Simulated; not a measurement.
Relaxation of the atoms of a (001) slab of KMg6Ga (cut from a parent of space group no. 38; 16 atoms in the cell) at several settings

```
GaKMg6
1.0
    5.25502     0.00000     0.00000
    0.00000     7.00749     0.00000
    0.00000     0.00000    26.66660
K Mg Ga
2 12 2
Direct
  0.00000   0.50000   0.52302
  0.00000   0.00000   0.30304
  0.00000   0.26114   0.63178
  0.00000   0.73886   0.63178
  0.00000   0.50000   0.30000
  0.50000   0.27329   0.70000
  0.50000   0.72671   0.70000
  0.50000   0.50000   0.37458
  0.00000   0.76114   0.41180
  0.00000   0.23886   0.41180
  0.00000   0.00000   0.51999
  0.50000   0.77329   0.48001
  0.50000   0.22671   0.48001
  0.50000   0.00000   0.59457
  0.50000   0.50000   0.60244
  0.50000   0.00000   0.38245
```

Base: PBEsol, default PAW files made with PBE. Its settings: kpoints.mp_grid.grid = 4 3 1; hamiltonian.xc = pbesol; hamiltonian.pseudopotentials = {kind: paw} (the program's default PAW files); scf.occupations.method = cold; scf.occupations.width = 0.05 eV; efield.axis = 3; efield.dipole_correction = true.

Each line gives the change from the base single point and the result. The tolerance relax.f_tol applies to each force component, so the vector length can end above it:

- atoms moved at random; relax: default → atoms; relax.f_tol: default → 0.03 eV/Å: largest force (vector length) 0.015 eV/Å; relaxation steps 36; free energy against the base single point -146.1 meV/atom.
- atoms moved at random; relax: default → atoms; relax.f_tol: default → 0.1 eV/Å: largest force (vector length) 0.113 eV/Å; relaxation steps 21; free energy against the base single point -117.0 meV/atom.
- atoms moved at random; scf.convergence.dr2_threshold: default (1e-07 eV) → 0.001 eV; relax: default → atoms; relax.f_tol: default → 0.03 eV/Å: largest force (vector length) 0.039 eV/Å; relaxation steps 34; free energy against the base single point -146.0 meV/atom.

The starting cell comes from a database of computed structures (which also holds hypothetical and non-ambient phases and stackings), without a prior relaxation at this level. The slab is cut from that crystal, and its faces are unrelaxed in the base single point only; the other runs relax all atoms in the fixed cell. There the slab rebuilds itself, with atoms moving far from their sites in the crystal, so the large energy gains aren't those of a slight relaxation of the faces. Its lattice was rescaled in the plane by a random factor within 2.5 % of one.

Keys are those of the program.
